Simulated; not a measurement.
Band-edge transport in semiconductors and insulators: ZrO₂ (P4_2/nmc) under several functionals (unnamed code without spin-orbit coupling). The PBE cell:

```
ZrO2
1.0
    3.62101     0.00000     0.00000
    0.00000     3.62101     0.00000
    0.00000     0.00000     5.28287
Zr O
2 4
Direct
  0.00000   0.00000   0.00000
  0.50000   0.50000   0.50000
  0.00000   0.50000   0.30720
  0.00000   0.50000   0.80720
  0.50000   0.00000   0.19280
  0.50000   0.00000   0.69280
```

| Functional | cell relaxed with | volume (Å³/atom) | band gap | electron conductivity mass | hole conductivity mass | Seebeck coefficient, n-type 1e19 cm⁻³ |
|---|---|---|---|---|---|---|
| PBE | PBE | 11.54 | 4.04 eV | 0.87 mₑ | 1.86 mₑ | -295 μV/K |
| PBEsol | PBEsol | 11.09 | 4.00 eV | 0.82 mₑ | 1.79 mₑ | -286 μV/K |

For the band gap, PBE gives 4.04 eV and PBEsol 4.00 eV: the two agree within 2 %.

Masses are for dilute carriers at 300 K, harmonic means over directions unless an axis is named. Seebeck coefficients are for the stated density at 300 K, with one relaxation time for all states and whether or not that doping can be reached. Spin-orbit coupling is left out.

ZrO2 (P4_2/nmc) is not the form stable at room temperature and pressure; it is a metastable, high-pressure, high- or low-temperature or hypothetical form.
